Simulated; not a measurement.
Σ29 (001) twist, annealed from start 1, in Al (fcc)

Prepared with Mendelev's EAM (Al_mm.eam.fs) (LAMMPS): 40 ps at 600 K, cooling over 40 ps and minimisation with the cell free along the normal, at the potential's lattice parameter; then scaled to the PBE one. Geometry as solved with the unnamed code with PBE, support functions at accuracy medium on the grid of 420 eV.

```xyz
428
Lattice="15.39 0.00 0.00 0.00 15.39 0.00 0.00 0.00 30.40" Properties=species:S:1:pos:R:3 pbc="T T T"
Al    13.51     0.82     1.48
Al     4.48     0.29     1.48
Al     7.13     1.34     1.50
Al     9.80     2.40     1.49
Al    12.44     3.48     1.47
Al    15.10     4.54     1.48
Al     0.78     1.88     1.49
Al     3.42     2.94     1.49
Al     6.08     4.02     1.46
Al     8.70     5.08     1.43
Al    11.38     6.13     1.47
Al    14.03     7.19     1.47
Al     2.37     5.60     1.47
Al     5.04     6.65     1.44
Al     7.65     7.66     1.41
Al    10.30     8.76     1.44
Al    12.97     9.85     1.46
Al     1.31     8.25     1.47
Al     3.95     9.31     1.48
Al     6.61    10.37     1.47
Al     9.26    11.43     1.47
Al    11.92    12.50     1.46
Al    14.57    13.56     1.48
Al     0.24    10.91     1.47
Al     2.88    11.97     1.47
Al     5.55    13.02     1.48
Al     8.20    14.09     1.49
Al    10.86    15.15     1.48
Al     1.83    14.62     1.48
Al     8.95     0.43     3.50
Al    11.61     1.49     3.51
Al    14.25     2.56     3.50
Al    13.40     0.57     5.53
Al    15.31    15.28     3.51
Al     2.57     0.96     3.51
Al     5.23     2.03     3.50
Al     7.88     3.08     3.51
Al    10.53     4.15     3.49
Al    13.19     5.21     3.50
Al     4.38     0.05     5.53
Al     7.03     1.10     5.53
Al     9.69     2.17     5.53
Al    12.35     3.23     5.53
Al    15.00     4.29     5.52
Al     1.51     3.63     3.50
Al     4.16     4.69     3.50
Al     6.82     5.74     3.49
Al     9.47     6.80     3.49
Al    12.13     7.86     3.50
Al    14.78     8.92     3.50
Al     0.67     1.63     5.53
Al     3.31     2.70     5.53
Al     5.97     3.76     5.54
Al     8.63     4.82     5.53
Al    11.28     5.88     5.52
Al    13.93     6.95     5.52
Al     0.46     6.27     3.50
Al     3.12     7.33     3.48
Al     5.77     8.39     3.49
Al     8.40     9.43     3.46
Al    11.06    10.51     3.49
Al    13.73    11.58     3.50
Al     2.26     5.36     5.52
Al     4.91     6.42     5.53
Al     7.56     7.48     5.53
Al    10.21     8.54     5.52
Al    12.88     9.60     5.53
Al     2.05     9.98     3.50
Al     4.70    11.05     3.50
Al     7.36    12.10     3.49
Al    10.00    13.17     3.49
Al    12.67    14.22     3.50
Al     1.20     8.01     5.53
Al     3.85     9.07     5.53
Al     6.50    10.14     5.52
Al     9.15    11.18     5.51
Al    11.81    12.25     5.52
Al    14.47    13.31     5.53
Al     0.98    12.64     3.50
Al     3.63    13.71     3.50
Al     6.29    14.76     3.51
Al     0.13    10.66     5.53
Al     2.78    11.72     5.53
Al     5.44    12.79     5.52
Al     8.10    13.84     5.52
Al    10.75    14.90     5.53
Al     1.72    14.37     5.53
Al     8.84     0.19     7.55
Al    11.49     1.25     7.56
Al    14.14     2.31     7.56
Al    13.30     0.34     9.59
Al    15.21    15.04     7.56
Al     2.47     0.72     7.56
Al     5.12     1.78     7.56
Al     7.77     2.84     7.56
Al    10.43     3.90     7.56
Al    13.08     4.97     7.56
Al     4.27    15.19     9.59
Al     6.93     0.86     9.59
Al     9.58     1.93     9.58
Al    12.24     2.99     9.59
Al    14.88     4.05     9.59
Al     1.41     3.38     7.55
Al     4.06     4.43     7.56
Al     6.72     5.49     7.56
Al     9.37     6.56     7.56
Al    12.02     7.62     7.56
Al    14.68     8.69     7.55
Al     0.56     1.39     9.59
Al     3.21     2.46     9.59
Al     5.87     3.52     9.58
Al     8.52     4.58     9.58
Al    11.18     5.64     9.59
Al    13.82     6.70     9.59
Al     0.35     6.03     7.56
Al     3.00     7.09     7.56
Al     5.65     8.15     7.56
Al     8.31     9.21     7.55
Al    10.96    10.27     7.56
Al    13.62    11.34     7.56
Al     2.15     5.11     9.59
Al     4.80     6.18     9.59
Al     7.46     7.24     9.59
Al    10.11     8.30     9.59
Al    12.77     9.36     9.59
Al     1.94     9.75     7.56
Al     4.60    10.81     7.56
Al     7.25    11.86     7.56
Al     9.90    12.92     7.55
Al    12.56    13.98     7.55
Al     1.09     7.76     9.59
Al     3.75     8.82     9.59
Al     6.40     9.89     9.59
Al     9.05    10.94     9.59
Al    11.71    12.00     9.59
Al    14.36    13.06     9.59
Al     0.88    12.40     7.56
Al     3.53    13.46     7.56
Al     6.18    14.52     7.56
Al     0.03    10.42     9.58
Al     2.68    11.48     9.59
Al     5.35    12.54     9.60
Al     7.99    13.60     9.60
Al    10.64    14.66     9.59
Al     1.62    14.13     9.59
Al     8.73    15.34    11.63
Al    11.38     1.01    11.62
Al    14.03     2.07    11.62
Al    13.19     0.09    13.65
Al    15.10    14.80    11.62
Al     2.36     0.47    11.62
Al     5.02     1.54    11.62
Al     7.68     2.60    11.61
Al    10.33     3.66    11.61
Al    12.98     4.72    11.62
Al     4.18    14.98    13.68
Al     6.83     0.65    13.68
Al     9.46     1.69    13.66
Al    12.11     2.75    13.65
Al    14.78     3.81    13.63
Al     1.30     3.13    11.63
Al     3.96     4.19    11.62
Al     6.61     5.25    11.61
Al     9.26     6.32    11.61
Al    11.92     7.38    11.61
Al    14.57     8.44    11.61
Al     0.45     1.15    13.64
Al     3.11     2.21    13.64
Al     5.76     3.28    13.64
Al     8.42     4.34    13.64
Al    11.07     5.39    13.63
Al    13.73     6.46    13.63
Al     0.24     5.78    11.62
Al     2.89     6.85    11.61
Al     5.55     7.91    11.62
Al     8.20     8.97    11.62
Al    10.86    10.03    11.61
Al    13.51    11.10    11.61
Al     2.06     4.86    13.65
Al     4.71     5.92    13.65
Al     7.35     6.98    13.64
Al    10.00     8.04    13.64
Al    12.66     9.11    13.64
Al     1.84     9.50    11.61
Al     4.49    10.56    11.62
Al     7.14    11.62    11.62
Al     9.79    12.68    11.62
Al    12.46    13.75    11.61
Al     0.99     7.51    13.64
Al     3.64     8.58    13.64
Al     6.30     9.65    13.63
Al     8.95    10.70    13.64
Al    11.61    11.76    13.64
Al    14.25    12.82    13.65
Al     0.77    12.15    11.62
Al     3.43    13.22    11.62
Al     6.09    14.28    11.64
Al    15.31    10.18    13.64
Al     2.58    11.23    13.65
Al     5.24    12.30    13.64
Al     7.88    13.36    13.64
Al    10.53    14.42    13.65
Al     1.51    13.89    13.65
Al     8.63    15.10    15.67
Al    11.28     0.76    15.67
Al    13.93     1.82    15.67
Al    15.00    14.55    15.67
Al     2.26     0.23    15.67
Al     4.94     1.35    15.72
Al     7.55     2.42    15.76
Al    10.18     3.42    15.70
Al    12.87     4.48    15.67
Al     1.20     2.88    15.67
Al     3.88     3.93    15.69
Al     6.51     5.00    15.68
Al     9.15     6.06    15.66
Al    11.81     7.14    15.66
Al    14.46     8.20    15.67
Al     0.13     5.54    15.67
Al     2.79     6.60    15.66
Al     5.44     7.67    15.66
Al     8.10     8.72    15.66
Al    10.76     9.79    15.66
Al    13.41    10.85    15.66
Al     1.73     9.25    15.67
Al     4.38    10.31    15.67
Al     7.04    11.38    15.67
Al     9.69    12.45    15.67
Al    12.35    13.50    15.67
Al     0.66    11.91    15.66
Al     3.31    12.97    15.68
Al     5.97    14.05    15.67
Al     8.84    10.47    17.69
Al     3.79     3.68    19.69
Al     4.62     5.62    17.70
Al     6.19     9.38    17.69
Al     5.13    12.04    17.70
Al     7.77    13.13    17.70
Al     0.37     0.90    17.69
Al     1.94     4.62    17.70
Al     0.88     7.27    17.70
Al     2.47    10.98    17.70
Al     4.07    14.71    17.71
Al     6.70     0.44    17.71
Al    14.68     3.56    17.70
Al    13.60     6.21    17.70
Al    15.21     9.92    17.70
Al     1.40    13.64    17.70
Al     3.05     1.99    17.69
Al    10.91     5.13    17.69
Al    12.56     8.87    17.69
Al    11.50    11.53    17.69
Al    13.09    15.22    17.70
Al     7.26     6.69    17.68
Al    10.43    14.19    17.70
Al     9.34     1.49    17.70
Al    12.02     2.50    17.70
Al     5.33     7.41    19.72
Al     6.93    11.13    19.73
Al     9.59    12.19    19.72
Al     8.00     8.47    19.71
Al    14.89    14.31    19.73
Al     1.10     2.64    19.72
Al     2.68     6.35    19.73
Al     3.53     8.31    17.69
Al     4.27    10.06    19.72
Al     5.87    13.79    19.74
Al     1.85     4.37    21.74
Al     6.42     4.70    19.62
Al     3.44     8.08    21.75
Al     7.68    12.86    21.75
Al     7.46     2.12    19.73
Al    13.83     1.58    19.72
Al     0.03     5.29    19.73
Al     1.62     9.00    19.73
Al     0.56    11.66    19.72
Al     2.15    15.36    19.73
Al     4.82     1.06    19.73
Al    14.57     3.31    21.75
Al    13.50     5.96    21.76
Al     2.59     6.10    23.77
Al     2.37    10.74    21.74
Al     3.20    12.72    19.73
Al     3.96    14.46    21.76
Al    12.76     4.23    19.73
Al    14.36     7.94    19.73
Al    13.31    10.60    19.72
Al    14.14    12.59    17.70
Al    12.46     8.61    21.74
Al     0.78     7.02    21.74
Al    15.11     9.69    21.74
Al     1.30    13.39    21.75
Al     4.71     0.82    23.80
Al     9.90     7.80    17.68
Al    10.65     9.53    19.71
Al    12.25    13.25    19.72
Al    11.17     0.51    19.73
Al     9.02     5.77    19.65
Al    11.70     6.88    19.72
Al    14.05    12.33    21.74
Al    12.98    14.98    21.75
Al     8.53    14.84    19.74
Al     8.93     5.64    23.88
Al    10.32    13.92    21.74
Al     8.21     3.86    21.78
Al    11.91     2.26    21.74
Al     5.26     7.15    23.79
Al     7.14     6.47    21.72
Al     9.25     1.20    21.74
Al     9.48    11.94    23.75
Al    15.33     5.04    23.76
Al     3.65     3.45    23.77
Al     4.45     5.19    25.83
Al     4.17     9.83    23.75
Al     6.09     9.14    21.76
Al     6.62     0.14    21.76
Al     5.49     2.59    25.86
Al     6.00     8.86    25.77
Al     7.89     8.22    23.76
Al     8.41    14.60    23.76
Al     7.36     1.88    23.79
Al    12.67     3.98    23.76
Al    14.25     7.70    23.76
Al     1.51     8.76    23.77
Al     5.03    11.80    21.75
Al     2.89     1.72    21.76
Al     5.57     2.80    21.79
Al    13.40     5.72    25.79
Al     4.51     5.42    21.73
Al     0.67     6.78    25.79
Al     3.10    12.47    23.77
Al     5.76    13.54    23.77
Al     7.24     1.68    27.83
Al     6.34     4.57    23.87
Al    10.85     4.91    21.76
Al    11.39    11.27    21.74
Al     0.24     0.65    21.75
Al    11.57     6.64    23.79
Al    13.19    10.36    23.76
Al     0.45    11.41    23.77
Al     2.04    15.13    23.77
Al     0.99     2.39    23.76
Al     9.79     7.53    21.71
Al     8.73    10.20    21.74
Al    13.73     1.34    23.76
Al    10.08     3.19    19.70
Al     7.76     7.96    27.76
Al    10.53     9.28    23.76
Al    12.15    13.00    23.77
Al    14.79    14.07    23.77
Al    10.02     2.92    23.77
Al     8.11     3.64    25.84
Al    11.08     0.27    23.77
Al    11.82     2.01    25.80
Al    10.71     4.70    25.82
Al     4.91    11.53    25.80
Al     8.64     9.90    25.78
Al     7.57    12.60    25.79
Al     9.37    11.68    27.81
Al     0.14     0.41    25.79
Al     1.75     4.12    25.79
Al     5.20     6.87    27.82
Al     3.33     7.83    25.80
Al     6.82    10.90    23.75
Al     6.51    15.27    25.80
Al     4.35     4.95    29.81
Al     4.06     9.56    27.82
Al     6.71    10.61    27.82
Al     8.31    14.36    27.82
Al     9.06     0.67    29.86
Al    15.21     4.79    27.82
Al    14.97     9.44    25.79
Al     2.25    10.49    25.79
Al     1.20    13.13    25.79
Al     3.85    14.20    25.80
Al     2.80     1.46    25.80
Al     0.91     2.13    27.82
Al     2.48     5.85    27.83
Al     1.40     8.51    27.82
Al     2.98    12.21    27.82
Al     5.65    13.27    27.82
Al     4.60     0.55    27.83
Al    11.42     6.38    27.80
Al    12.29     8.35    25.80
Al    13.93    12.08    25.79
Al    14.68    13.82    27.82
Al    12.55     3.73    27.83
Al    14.88     9.19    29.85
Al     0.35    11.15    27.82
Al     1.94    14.87    27.82
Al     3.60     3.23    27.82
Al    11.28    11.02    25.78
Al    10.23    13.68    25.79
Al    12.88    14.75    25.79
Al    14.47     3.06    25.79
Al    10.38     9.00    27.75
Al    14.11     7.45    27.82
Al    12.04    12.75    27.82
Al    13.63     1.07    27.82
Al     9.16     0.95    25.81
Al    13.07    10.11    27.81
Al    10.97     0.04    27.82
Al    11.71     1.74    29.86
Al     9.86     2.74    27.82
Al     7.98     3.30    29.89
Al     8.51     9.69    29.82
Al     7.46    12.35    29.84
Al     0.04     0.15    29.85
Al     1.65     3.87    29.85
Al     3.22     7.57    29.84
Al     5.89     8.60    29.85
Al     4.81    11.27    29.85
Al     6.40    15.01    29.85
Al    13.28     5.47    29.83
Al     0.55     6.52    29.85
Al     2.14    10.23    29.84
Al     3.73    13.95    29.85
Al     2.69     1.20    29.86
Al     5.35     2.29    29.85
Al    10.61     4.43    29.81
Al    12.19     8.11    29.84
Al    13.83    11.82    29.85
Al     1.10    12.88    29.85
Al     9.47     6.97    29.76
Al    11.17    10.75    29.81
Al    12.77    14.49    29.85
Al    14.36     2.81    29.85
Al    10.12    13.41    29.85
```
